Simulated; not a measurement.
# Response to strain in Ni

Start from Ni in the fcc (Cu type) structure (space group Fm-3m, No. 225; a = 3.521 Å; ferromagnetic; relaxed with 0.1 eV smearing). Axes: x, y, z lie along the cube axes.

Strains are applied to the cell and any free atomic positions relax; under biaxial strain the out-of-plane vector relaxes too; under stress the whole cell relaxes.

Method: PBE, spin-orbit coupling left out, earlier PAW set.

Notes on the quantities. energy relative to the base: free energy F; pressure: mean of the normal stresses, compression positive.

```json
[
 {"change": "base", "volume per atom": "10.91 Å³", "space group": "Fm-3m (No. 225)", "energy relative to the base": "0 meV/atom", "pressure": "0.0 GPa"},
 {"change": "biaxial strain +2.50 %, plane normal [001], relaxed out of plane", "volume per atom": "11.12 Å³", "space group": "I4/mmm (No. 139)", "energy relative to the base": "+9.4 meV/atom", "pressure": "-3.4 GPa"},
 {"change": "biaxial strain +2.61 %, plane normal [001], relaxed out of plane", "volume per atom": "11.13 Å³", "space group": "I4/mmm (No. 139)", "energy relative to the base": "+10 meV/atom", "pressure": "-3.6 GPa"},
 {"change": "biaxial strain −0.80 %, plane normal [110], relaxed out of plane", "volume per atom": "10.80 Å³", "space group": "Immm (No. 71)", "energy relative to the base": "+1.7 meV/atom", "pressure": "2.1 GPa"},
 {"change": "biaxial strain +0.93 %, plane normal [111], relaxed out of plane", "volume per atom": "11.06 Å³", "space group": "R-3m (No. 166)", "energy relative to the base": "+2.4 meV/atom", "pressure": "-2.4 GPa"},
 {"change": "uniaxial strain ε_zz = −0.48 %", "volume per atom": "10.86 Å³", "space group": "I4/mmm (No. 139)", "energy relative to the base": "+0.2 meV/atom", "pressure": "1.0 GPa"},
 {"change": "uniaxial stress, 2 GPa compression along z", "volume per atom": "10.88 Å³", "space group": "I4/mmm (No. 139)", "energy relative to the base": "+0.9 meV/atom", "pressure": "–"},
 {"change": "uniaxial stress, 5 GPa tension along z", "volume per atom": "11.01 Å³", "space group": "I4/mmm (No. 139)", "energy relative to the base": "+5.0 meV/atom", "pressure": "–"},
 {"change": "tensor shear ε_xy = −0.93 %", "volume per atom": "10.91 Å³", "space group": "Immm (No. 71)", "energy relative to the base": "+1.5 meV/atom", "pressure": "0.1 GPa"},
 {"change": "tensor shear ε_xz = −0.16 %", "volume per atom": "10.91 Å³", "space group": "Immm (No. 71)", "energy relative to the base": "0.0 meV/atom", "pressure": "0.0 GPa"}
]
```

The magnetic state is the one reached from the starting moments; the real material's order can differ, and small cells can't hold many antiferromagnetic ones. Stability under load was not tested beyond the relaxation.
